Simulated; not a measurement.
**A computed series for NaCl: response to strain and stress**

The parent structure is NaCl in the rock salt structure (space group Fm-3m, No. 225; a = 5.6955 Å). Axes: x, y, z lie along the cube axes.

Strains are applied to the cell and any free atomic positions relax; under biaxial strain the out-of-plane vector relaxes too; under stress the whole cell relaxes.

Computed with PBE (PAW; 420 eV plane waves; spin-orbit coupling left out).

Candidates:
(a) uniaxial stress, 0.5 GPa compression along z
(b) biaxial strain +0.52 %, plane normal [001], relaxed out of plane
(c) strain tensor (xx, yy, zz, yz, xz, xy) = (−1.18, +1.18, +0.23, −1.07, +0.38, −0.26) %

Before the change:

| Quantity | Value |
|---|---|
| Band gap | 5.00 eV |

Problem. Order them by band gap, highest first.

Solution. (a) uniaxial stress, 0.5 GPa compression along z (5.02 eV), (b) biaxial strain +0.52 %, plane normal [001], relaxed out of plane (4.97 eV), (c) strain tensor (xx, yy, zz, yz, xz, xy) = (−1.18, +1.18, +0.23, −1.07, +0.38, −0.26) % (4.94 eV)

Stability under load was not tested beyond the relaxation.
